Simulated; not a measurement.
We consider BeCl2 (Ibam, No. 72), described by r²SCAN0 (PAW).

Settings: plane-wave cutoff 520 eV, 6×6×6 k mesh, Fermi–Dirac smearing 0.01 eV, scalar-relativistic PAW data made under PBE.

Cell (relaxed with PBEsol):

```cif
data_Be2Cl4
_chemical_formula_sum 'Be2 Cl4'
_space_group_name_H-M_alt 'P 1'
_space_group_IT_number 1
_cell_length_a 6.52273
_cell_length_b 6.52273
_cell_length_c 6.52273
_cell_angle_alpha 128.490
_cell_angle_beta 72.245
_cell_angle_gamma 133.046
loop_
_space_group_symop_operation_xyz
  'x, y, z'
loop_
_atom_site_label
_atom_site_type_symbol
_atom_site_fract_x
_atom_site_fract_y
_atom_site_fract_z
_atom_site_occupancy
Be1 Be 0.25000 0.25000 0.00000 1
Be2 Be 0.75000 0.75000 0.00000 1
Cl1 Cl 0.60407 0.30687 0.91094 1
Cl2 Cl 0.39593 0.69313 0.08906 1
Cl3 Cl 0.89593 0.80687 0.70280 1
Cl4 Cl 0.10407 0.19313 0.29720 1
```

Question: Give the computed band gap and smallest direct gap on the k points sampled.

Answer: 
* **band gap**: 8.90 eV (indirect)
* **smallest direct gap on the k points sampled**: 9.08 eV

Note: the cell is over a tenth larger than the published one (another phase or state, or a fault of the published cell, is possible); the cell has widely spaced layers and the level no dispersion term, so their spacing and the moduli can rest on weak binding.

Computed values are for the static lattice.
